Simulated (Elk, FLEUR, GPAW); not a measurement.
**One structure in several programs: PmTa3 (Fm-3m, 4 atoms in the cell)**

Self-consistent single point.

```
CELL_PARAMETERS angstrom
      0.00000     3.50853     3.50853
      3.50853     0.00000     3.50853
      3.50853     3.50853     0.00000
ATOMIC_POSITIONS crystal
  Pm 0.00000 0.00000 0.00000
  Ta 0.25000 0.25000 0.25000
  Ta 0.75000 0.75000 0.75000
  Ta 0.50000 0.50000 0.50000
```
Moments meant for the start (each program seeds them in its own way; μB, in the order of the atoms Pm Ta Ta Ta): 4.0 0.0 0.0 0.0.

All programs got the same cell, k-point mesh and kind of occupations, and the same starting moments (in FLEUR's words: jspins = 2; fermiSmearingEnergy = 0.00183747 Htr; mesh (inpgen div1-3) = 7 7 7); potentials, basis and cutoffs are each program's usual ones.

```
code                                                                                                   model  size of the net moment (μB/atom)           cutoff
-----  -----------------------------------------------------------------------------------------------------  --------------------------------  ---------------
FLEUR                           LDA (Perdew-Zunger), all-electron FLAPW (FLEUR), scalar-relativistic valence                              0.99  Kmax 3.8 1/bohr
Elk    LDA (PW92), all-electron FP-LAPW, Elk's shipped species files, APW+lo basis with extra local orbitals                              1.02         rgkmax 8
GPAW                                           LDA (Perdew-Wang 92), GPAW PAW datasets LDA (gpaw-data 1.0.1)                              0.02           800 eV
```

The net moments differ, which can mean other magnetic states; other values may part for that reason too.

The spread over the programs that give each value: size of the net moment within 1.00 μB/atom.

The starting cell comes from a database of computed structures (which also holds hypothetical and non-ambient phases and stackings), without a prior relaxation at this level. Its lattice was rescaled by a random factor within 2.5 % of one. On FLEUR's run: Spin-orbit coupling is off. With one magnetic atom in the cell only a parallel order is possible. With U or open f shells several self-consistent states can exist. The f electrons are in the valence without U or exact exchange, which can misplace them near the Fermi level. Spin-orbit terms, which matter for f shells, are left out. Values depend on the basis (sphere radii, cutoffs, local orbitals), which need not be converged.

Problem. Why do the programs differ, and what cannot be compared?

Solution. The programs ended in different magnetic states. FLEUR and Elk kept a moment of about 4.2 μB on Pm, while GPAW's run lost nearly all of it (0.14 μB left), though it was started at 4 μB. The large spread is therefore no measure of how well the programs agree for one state, and these values don't show which state is lower. Only the small difference between FLEUR and Elk is one within a like state; it can come from the basis and other settings. The valence holds different numbers of electrons (FLEUR 96, GPAW 54). The zero of total energies and Fermi levels follows the potentials and each program's conventions, so they are not compared here. FLEUR and Elk treat all electrons, but the usual bases taken here (sphere radii, linearisation, local orbitals, empty states) were not tested for convergence, so the values are no reference for the others. Site moments depend on each program's spheres or projections; the total moment of the cell does not.

Left out of this page: unnamed code (with a known weakness of the program); Quantum ESPRESSO (failed or unconverged).
